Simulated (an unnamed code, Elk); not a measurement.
An unnamed-code input for a self-consistent single point of SnP3 (R-3m, 8 atoms in the cell) (DFT, PBEsol, plane waves, PAW files made with PBE):

Unnamed-code input:
```yaml
crystal:
  lattice:
    - [3.779642, 2.182177, 3.699636]
    - [-3.779642, 2.182177, 3.699636]
    - [0.000000, -4.364355, 3.699636]
  atoms:
    - { symbol: Sn, position: [0.745950, 0.745950, 0.745950] }
    - { symbol: Sn, position: [0.254050, 0.254050, 0.254050] }
    - { symbol: P, position: [0.200895, 0.200895, 0.740820] }
    - { symbol: P, position: [0.799105, 0.799105, 0.259180] }
    - { symbol: P, position: [0.740820, 0.200895, 0.200895] }
    - { symbol: P, position: [0.259180, 0.799105, 0.799105] }
    - { symbol: P, position: [0.200895, 0.740820, 0.200895] }
    - { symbol: P, position: [0.799105, 0.259180, 0.799105] }
kpoints:
  mp_grid:
    grid: [4, 4, 4]
hamiltonian:
  xc: pbesol
  pseudopotentials:
    paw: { folder: ./paw }
    kind: paw
scf:
  occupations:
    method: gaussian
    width: 0.1
output:
  forces: true
  eigenvalues: true
  stress: true
```

Task: Write the same calculation as an input for Elk.

Result: One input for the same self-consistent ground state (others would do too). It leaves out the forces and stress that the unnamed-code input asks for:

```
tasks
  0

xctype
  22

rgkmax
  7.5

gmaxvr
  14.0

nxlo
  2

lorbcnd
  .true.

rmtscf
  0.91

lmaxi
  2

stype
  0

swidth
  0.00367493

avec
    7.1424882409    4.1237171651    6.9912990034
   -7.1424882409    4.1237171651    6.9912990034
    0.0000000000   -8.2474353606    6.9912983957

sppath
  'species/'

atoms
  2   : nspecies
  'Sn.in'   : spfname
  2   : natoms; atposl, bfcmt below
  0.7459500000  0.7459500000  0.7459500000    0.0 0.0 0.0
  0.2540500000  0.2540500000  0.2540500000    0.0 0.0 0.0
  'P.in'   : spfname
  6   : natoms; atposl, bfcmt below
  0.2008950000  0.2008950000  0.7408200000    0.0 0.0 0.0
  0.7991050000  0.7991050000  0.2591800000    0.0 0.0 0.0
  0.7408200000  0.2008950000  0.2008950000    0.0 0.0 0.0
  0.2591800000  0.7991050000  0.7991050000    0.0 0.0 0.0
  0.2008950000  0.7408200000  0.2008950000    0.0 0.0 0.0
  0.7991050000  0.2591800000  0.7991050000    0.0 0.0 0.0

ngridk
  4 4 4
```

Basis, cutoffs, solver keys and any potentials are the target program's own. This input uses DFT, PBEsol, all-electron FP-LAPW, Elk's shipped species files, APW+lo basis with extra local orbitals.

The starting cell comes from a database of computed structures (which also holds hypothetical and non-ambient phases and stackings), without a prior relaxation at this level. Its lattice was rescaled by a random factor within 2.5 % of one.
